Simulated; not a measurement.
Structures of equal composition on the (100) surface of rock-salt TiC: Ta on all Ti sites of the second plane; Ta on all Ti sites of the top plane. The slabs share one bottom face, and each structure is named by its start. These are constructed structures in small cells; real faces may alloy, dewet or reconstruct in larger ones, and not all known structures of the face are among them. Slabs of about 13 Å with all that they carry, Fermi-Dirac smearing of 0.1 eV. Bottom of the slabs: a bare face, its two planes held. Relaxed from the named starts with such symmetry as they have, on meshes of like density; energies extrapolated to zero smearing; no spin-orbit coupling, no U. Spin-polarised runs, if any, are marked in brackets, and their order is one that fits the cell; the others ran without spin.

Host crystal: rock-salt TiC, a metal or without a clear band gap (PBE).

All values below come from PBE (plane waves to 420 eV, PAW).

Q: Rank these by energy per 1x1 cell (lowest first), as PBE gives it.

A: Ta on all Ti sites of the top plane (0.000 eV), Ta on all Ti sites of the second plane (0.180 eV)
